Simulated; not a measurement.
A structure of (LaN)10/(ScAs)2 rock salt (001) superlattice on LaN (ScAs strained in plane to LaN) off equilibrium:

```
CELL_PARAMETERS angstrom
      3.75491     0.00000     0.00000
      0.00000     3.75491     0.00000
      0.00000     0.00000    32.14366
ATOMIC_POSITIONS crystal
  La 0.00000 0.00000 0.00000
  N  0.50000 0.50000 0.00000
  La 0.50000 0.50000 0.08259
  N  0.00000 0.00000 0.08259
  La 0.00000 0.00000 0.16517
  N  0.50000 0.50000 0.16517
  La 0.50000 0.50000 0.24776
  N  0.00000 0.00000 0.24776
  La 0.00000 0.00000 0.33034
  N  0.50000 0.50000 0.33034
  La 0.50000 0.50000 0.41293
  N  0.00000 0.00000 0.41293
  La 0.00000 0.00000 0.49551
  N  0.50000 0.50000 0.49551
  La 0.50000 0.50000 0.57810
  N  0.00000 0.00000 0.57810
  La 0.00000 0.00000 0.66068
  N  0.50000 0.50000 0.66068
  La 0.50000 0.50000 0.74327
  N  0.00000 0.00000 0.74327
  Sc 0.00000 0.00000 0.82810
  As 0.50000 0.50000 0.82810
  Sc 0.50000 0.50000 0.91517
  As 0.00000 0.00000 0.91517
```

Calculation: PBE (plane waves to 420 eV, PAW). No spin–orbit coupling. Its k-point mesh 10×10×1, Fermi–Dirac width 0.05 eV.

**Question.** What forces act on the atoms (eV/Å, in the order given), and what is the pressure?

**Answer.** 
| atom | Fx | Fy | Fz |
|---|---|---|---|
| La1 | 0.000 | 0.000 | 1.643 |
| N2 | 0.000 | 0.000 | -0.171 |
| La3 | 0.000 | 0.000 | -0.205 |
| N4 | 0.000 | 0.000 | 0.097 |
| La5 | 0.000 | 0.000 | -0.037 |
| N6 | 0.000 | 0.000 | 0.011 |
| La7 | 0.000 | 0.000 | -0.013 |
| N8 | 0.000 | 0.000 | 0.006 |
| La9 | 0.000 | 0.000 | -0.003 |
| N10 | 0.000 | 0.000 | 0.003 |
| La11 | 0.000 | 0.000 | 0.003 |
| N12 | 0.000 | 0.000 | -0.003 |
| La13 | 0.000 | 0.000 | 0.013 |
| N14 | 0.000 | 0.000 | -0.006 |
| La15 | 0.000 | 0.000 | 0.037 |
| N16 | 0.000 | 0.000 | -0.011 |
| La17 | 0.000 | 0.000 | 0.205 |
| N18 | 0.000 | 0.000 | -0.097 |
| La19 | 0.000 | 0.000 | -1.643 |
| N20 | 0.000 | 0.000 | 0.171 |
| Sc21 | 0.000 | 0.000 | -0.614 |
| As22 | 0.000 | 0.000 | 2.021 |
| Sc23 | 0.000 | 0.000 | 0.614 |
| As24 | 0.000 | 0.000 | -2.021 |

Pressure: 1.30 GPa.
